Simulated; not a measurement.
**Step by step: energy of one form of Cr over another**

Consider the energy of bcc Cr without spin over bcc Cr with a modulated antiferromagnetic order (a spin-density wave). The value is E(A) − E(B), in meV per atom.

A: Cr (bcc, Im-3m), 1 atom in the cell; spin state with PBE: run without spin. Conventional cell: a = 2.848 Å, b = 2.848 Å, c = 2.848 Å, α = 90.00°, β = 90.00°, γ = 90.00°.

B: Cr (I4/mmm; nearly the same bcc lattice, in a long cell that holds a spin-density wave), 21 atoms in the cell; spin state with PBE: moments up on 9 and down on 10 atoms, net moment 0.0 μB a cell.
```
CELL_PARAMETERS angstrom
      0.00000    -2.85762     0.00000
      2.85762     0.00000     0.00000
     -1.42881     1.42881    30.00481
ATOMIC_POSITIONS crystal
  Cr 0.00000 0.00000 0.00000
  Cr 0.52387 0.52387 0.04774
  Cr 0.04774 0.04774 0.09548
  Cr 0.57160 0.57160 0.14320
  Cr 0.09546 0.09546 0.19092
  Cr 0.61930 0.61930 0.23860
  Cr 0.14313 0.14313 0.28626
  Cr 0.66693 0.66693 0.33386
  Cr 0.19070 0.19070 0.38141
  Cr 0.71444 0.71444 0.42888
  Cr 0.23815 0.23815 0.47630
  Cr 0.76185 0.76185 0.52370
  Cr 0.28556 0.28556 0.57112
  Cr 0.80930 0.80930 0.61859
  Cr 0.33307 0.33307 0.66614
  Cr 0.85687 0.85687 0.71374
  Cr 0.38070 0.38070 0.76140
  Cr 0.90454 0.90454 0.80908
  Cr 0.42840 0.42840 0.85680
  Cr 0.95226 0.95226 0.90452
  Cr 0.47613 0.47613 0.95226
```
Directions of the spins, in the order of the atoms (0 for none): + - + - + - + - + - 0 0 - + - + - + - + -.

Method: PAW, neutral cells at 0 K with nuclei at rest, on structures from PBE. The program runs with its PAW set soft_1. Other levels take these structures. The lattices are those relaxed with PBE, so at other levels the solids can be strained, which adds to the spread. Larger cells are relaxed from a start prepared with the learned potential CHGNet, on a coarser mesh till forces fall under 0.03 eV/Å, which some starts already meet. A dispersion term (D3(BJ), or D4 for r2SCAN) was computed beside these levels and is taken off wherever the name lacks it. Space groups of crystals are read within 0.01 Å. No search over spin orders was made beyond those shown. The spin orders are those of the cells' starts and needn't be alike or lowest, and as both cells are bcc but for tiny shifts, the difference is almost wholly magnetic, not one between two crystal structures. The state moves with the level: B has a net moment of 0.6 μB with r2SCAN+D4 and 0.0 μB with PBE, and the moment on its first atom is 2.0 μB with r2SCAN+D4 but 0.9 μB with PBE. r2SCAN tends to make the moments of metals like Cr too large, so its much larger energy difference goes with this stronger magnetism and shouldn't be taken as that of real Cr.

Total energies of the cells in eV, at zero smearing width. They compare only within one column; the weights balance every element.

| cell | atoms | weight | PBE | r2SCAN+D4 |
|---|---|---|---|---|
| A: Cr (bcc) | 1 | +21 | -3377.73837 | -3382.58590 |
| B: Cr (I4/mmm) | 21 | −1 | -70932.63388 | -71037.84816 |

PBE: 21 × (-3377.73837) − (-70932.63388) = 0.128 eV; dividing by 21 atoms gives 6 meV/atom.

r2SCAN+D4: 21 × (-3382.58590) − (-71037.84816) = 3.544 eV; dividing by 21 atoms gives 169 meV/atom.
